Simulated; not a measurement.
**How a calculation on BiSeBr (Pnma, 12 atoms in the cell) responds to its settings**

```xyz
12
Lattice="8.5627 0.0000 0.0000 0.0000 4.1669 0.0000 0.0000 0.0000 11.0165" Properties=species:S:1:pos:R:3 pbc="T T T"
Bi     7.5658     1.0417     1.4624
Bi     0.9970     3.1251     9.5541
Bi     5.2783     3.1251     6.9707
Bi     3.2844     1.0417     4.0458
Se     2.7261     3.1251     5.9524
Se     5.8366     1.0417     5.0641
Se     1.5553     1.0417     0.4442
Se     7.0075     3.1251    10.5723
Br     0.2142     3.1251     3.3475
Br     8.3485     1.0417     7.6690
Br     4.0671     1.0417     8.8557
Br     4.4956     3.1251     2.1608
```

Base run A: LDA (PW92), default PAW files made with PBE, self-consistent single point.

Its settings: basis.ecutwfc = 420 eV; kpoints.mp_grid.grid = 3 7 3; kpoints.mp_grid.shift = 0.5 0.5 0.5; hamiltonian.xc = lda; hamiltonian.pseudopotentials = {kind: paw} (the program's default PAW files); scf.occupations.method = fermi_dirac; scf.occupations.width = 0.05 eV.

The starting cell comes from a database of computed structures (which also holds hypothetical and non-ambient phases and stackings), without a prior relaxation at this level. Spin-orbit coupling is off. In the base run, with a pressure of about -3 GPa the cell is away from its equilibrium volume at this level. The program's pressure includes its estimate of the finite-basis (Pulay) stress. The shifted mesh does not hold Γ, so a gap read on it misses any band edge there.

Total energies depend on the potentials, the functional and any Hubbard or dispersion term, so they are compared only between runs that share all of them.

Runs:
- B: hamiltonian.xc: lda → pbesol [PBEsol]
- C: hamiltonian.xc: lda → blyp [BLYP]
- D: basis.ecutwfc: 420 eV → 500 eV; hamiltonian.xc: lda → r2scan [r2SCAN]

```
run  pressure (GPa)  largest force (eV/Å)  gap on the mesh (eV)
---  --------------  --------------------  --------------------
A             -3.49                 0.280                 1.770
B             -2.19                 0.204            (withheld)
C              2.65                 0.263            (withheld)
D        (withheld)                 0.216                 2.217
```

**Question.** Complete the blanks.

**Answer.** 
- B, gap on the mesh (eV): 1.834
- C, gap on the mesh (eV): 1.908
- D, pressure (GPa): -1.16

Left out of this page: 2 runs of the series held back from this collection.

Keys are those of the program.
